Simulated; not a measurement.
## bcc Mo (0 0 1) on tetragonal HfO2 (0 0 1), 2 Al on Hf sites of the substrate and one O taken out at each interface (film strained to the substrate, started from cuts of the bulks and a machine-learned relaxation; slabs Al4Hf16O46 and Mo30, which can lie off the formulas)

A periodic stack without vacuum, bcc Mo (0 0 1) on tetragonal HfO2 (0 0 1), 2 Al on Hf sites of the substrate and one O taken out at each interface (film strained to the substrate, started from cuts of the bulks and a machine-learned relaxation; slabs Al4Hf16O46 and Mo30, which can lie off the formulas): substrate slab Al4Hf16O46, film Mo30, surface cells [[0, 2], [-2, 0]] and [[-2, 1], [-1, -2]], film strained by +2.0 and +2.0 %, outermost planes O/O and Mo/Mo as cut, which need not be the usual terminations and can put a slab off its formula.

The start was prepared with a machine-learned potential, and the result is one local minimum, with the in-plane cell held and forces under 0.04 eV/Å; the film can end far from its bulk form.

All values below come from PBE (plane waves to 420 eV, PAW). Scalar-relativistic, without spin–orbit coupling; the runs are not spin-polarised; PBE gaps are too small against experiment. Its k-point mesh 4×4×1, Fermi–Dirac width 0.05 eV.

```
Item                                                                                        Result
--------------------------------------------------------------------------------  ----------------
interface area                                                                             52.0 Å²
period                                                                                     23.97 Å
heights between the nearest atoms of the two slabs at the two interfaces          -0.88 and 1.09 Å
Mo–O contacts across the interfaces within 1.22 times the sum of covalent radii    28, mean 2.12 Å
Hf–Mo contacts across the interfaces within 1.22 times the sum of covalent radii   13, mean 3.51 Å
Al–Mo contacts across the interfaces within 1.22 times the sum of covalent radii    4, mean 3.03 Å
```

```xyz
96
Lattice="7.2061 0.0031 0.2015 0.0024 7.2059 -0.2172 2.4966 -1.6594 24.1127" Properties=species:S:1:pos:R:3 pbc="T T T"
Al     2.2598     1.7651     2.4958
Hf     5.3598     1.7810     2.2799
Hf     1.8895     5.4352     2.1111
Al     5.0817     5.3574     2.2619
Hf     7.2216     3.6820     4.5263
Hf     3.7894     3.6561     4.9124
Hf     7.3403     0.0057     5.0444
Hf     3.6249     0.0866     4.7236
O      3.4536     1.4967     1.2150
O      5.9826     5.5861     0.7076
O      3.6577     4.9923     1.2065
O      6.7966     1.7084     3.9198
O      3.6645     1.9480     3.7366
O      7.3638     5.5242     3.5811
O      3.3123     5.3331     3.7952
O      1.0264     4.5140     0.4779
O      5.4626     3.1240     0.6484
O      1.6741    -0.2585     0.7509
O      6.5524     0.8646     0.8726
O      1.4942     3.3395     2.7364
O      5.3839     3.8493     3.2639
O      1.8294     0.2435     3.3395
O      4.9766    -0.1620     3.0586
Hf     1.8980     1.3176     7.6119
Hf     5.3443     1.4960     7.3632
Hf     1.6832     5.0816     7.0313
Hf     5.4984     4.9789     7.5499
Hf     7.5742     3.3718     9.9948
Hf     4.1914     3.2925    10.3199
Hf     7.6229    -0.5085    10.3100
Hf     3.9545    -0.2002    10.1607
O      7.3290     1.3266     6.7916
O      3.5295     1.7482     6.3714
O      7.0949     5.3792     6.2040
O      3.7195     4.9858     6.5567
O      7.8778     1.3788     9.6345
O      3.7096     1.5918     9.1221
O      7.3208     5.1701     8.8136
O      4.2555     5.0473     9.3104
O      1.7646     3.6581     5.3993
O      5.5963     3.3273     5.9286
O      1.9443    -0.2843     5.9273
O      5.3642     0.0384     5.7319
O      1.6828     3.3135     8.0670
O      5.7575     3.1510     8.5936
O      2.1804    -0.5244     8.5549
O      5.4168    -0.2222     8.4592
Al     2.5145     1.2054    13.4048
Hf     5.5069     1.3584    12.8507
Hf     2.1774     4.9439    12.3777
Al     5.8885     5.1412    12.7256
O      3.6826     1.3606    11.9413
O      7.2205     5.0049    11.4343
O      4.2359     4.7903    11.9333
O      7.7905     1.0221    13.7717
O      3.9166     1.4181    14.7084
O      7.6144     4.9948    13.8243
O      3.4214     4.6119    15.0492
O      2.1827     3.5961    10.7222
O      5.9709     2.6460    11.1811
O      2.1418    -0.6878    11.1426
O      5.7978    -0.0256    11.2179
O      2.0616     2.9999    13.3466
O      5.6243     3.4716    13.5998
O      2.7095    -0.5946    13.7314
O      5.5253    -0.5009    13.9034
Mo     7.3329     2.9054    17.1794
Mo     8.7039     0.0718    17.2686
Mo     4.3858     1.4862    17.0067
Mo     5.8804     5.7981    17.0430
Mo     2.9844     4.4484    17.0500
Mo     6.7333     0.6431    15.6388
Mo     7.9743     5.0823    15.8000
Mo     3.8792    -0.6066    15.4498
Mo     5.1405     3.5966    15.6267
Mo     0.2489     2.9566    14.1270
Mo     7.1964     3.0284    20.2902
Mo     8.6521     0.1553    20.3538
Mo     4.3265     1.6122    20.1400
Mo     5.7593    -1.2610    20.3493
Mo     2.8714     4.4983    20.1426
Mo     6.5140     0.8431    18.7378
Mo     7.9709     5.1538    18.7478
Mo     3.6332    -0.6180    18.6855
Mo     5.1043     3.6969    18.6403
Mo     9.4162     2.2785    18.7397
Mo     7.1904     3.0034    23.4940
Mo     8.5589     0.2271    23.3746
Mo     4.2518     1.8762    23.1658
Mo     5.4670    -1.1550    23.5226
Mo     2.6951     4.6056    23.4248
Mo     6.4155     0.9262    21.8307
Mo     7.7964     5.2405    21.8261
Mo     3.5840    -0.5054    21.8308
Mo     5.0044     3.8039    21.7379
Mo     9.3496     2.3657    21.8288
```
